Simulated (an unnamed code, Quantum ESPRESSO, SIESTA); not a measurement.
## One structure in several programs: TiAl (P1, 2 atoms in the cell)

Relaxation of cell and atoms.

```yaml
crystal:
  lattice:
    - [2.83000, 0.00000, 0.00000]
    - [0.00000, 2.83000, 0.00000]
    - [0.00000, 0.00000, 4.07000]
  atoms:
    - { symbol: Ti, position: [0.00372, 0.98463, 0.01185] }
    - { symbol: Al, position: [0.49628, 0.51537, 0.48815] }
```

Shared settings, as the unnamed code writes them: kpoints.mp_grid.grid = 8 8 6; scf.occupations.method = fermi_dirac; scf.occupations.width = 0.136 eV. Potentials and cutoffs stand in the table.

```tsv
code	model	final volume (Å³/atom)	cutoff
SIESTA	GGA PBE, numerical atomic orbitals TZP, PseudoDojo PBE standard norm-conserving potentials (rewritten from UPF to PSML)	15.99	grid 300 Ry
Quantum ESPRESSO	PBE, SSSP 1.1.2 efficiency (PBE) pseudopotentials	16.26	50 Ry
unnamed code	PBE, default PAW files	16.26	default
```

On the unnamed code's run: spin polarisation is off.

The spread over the programs that give each value: final volume within 0.27 Å³/atom.

SIESTA uses small atom-centred bases, whose incompleteness enters pressures, forces and empty levels differently from a plane-wave cutoff. The programs treat the finite-basis stress differently while the cell relaxes: the unnamed code adds an estimate of it.

The starting cell has typed, rounded lattice constants, without a prior relaxation at this level. Its atoms were displaced at random from the sites of space group no. 123.

Keys are those of the unnamed code.
